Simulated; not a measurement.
A computed series for RuSi: response to strain

Base system: RuSi (space group P2_13, No. 198).

```
CELL_PARAMETERS angstrom
      4.73607     0.00000     0.00000
      0.00000     4.73607     0.00000
      0.00000     0.00000     4.73607
ATOMIC_POSITIONS crystal
  Ru 0.12921 0.12921 0.12921
  Ru 0.62921 0.37079 0.87079
  Ru 0.87079 0.62921 0.37079
  Ru 0.37079 0.87079 0.62921
  Si 0.83758 0.83758 0.83758
  Si 0.33758 0.66242 0.16242
  Si 0.16242 0.33758 0.66242
  Si 0.66242 0.16242 0.33758
```

Cartesian axes are those of the cell as printed.

Strains are applied to the cell and any free atomic positions relax; under stress the whole cell relaxes.

Levels (PAW, earlier PAW set): PBE (420 eV, no spin-orbit coupling); r2SCAN (500 eV, no SOC).

The base cell above is that of PBE; each level relaxes its own structures.

Notes on the quantities. energy relative to the base: free energy F.

| case | energy relative to the base, PBE | energy relative to the base, r2SCAN |
|---|---|---|
| isotropic strain +2.60 % | +46 meV/atom | +49 meV/atom |
| strain tensor (xx, yy, zz, yz, xz, xy) = (−0.12, +3.14, +1.43, +0.49, −0.04, −1.34) % | +22 meV/atom | +24 meV/atom |
| uniaxial stress, 3 GPa tension along z | +2.4 meV/atom | +2.0 meV/atom |

The two levels differ by at most about 2.4 meV/atom. They put the cases in the same order.

Beyond what the load breaks, stability against distortions was not tested.
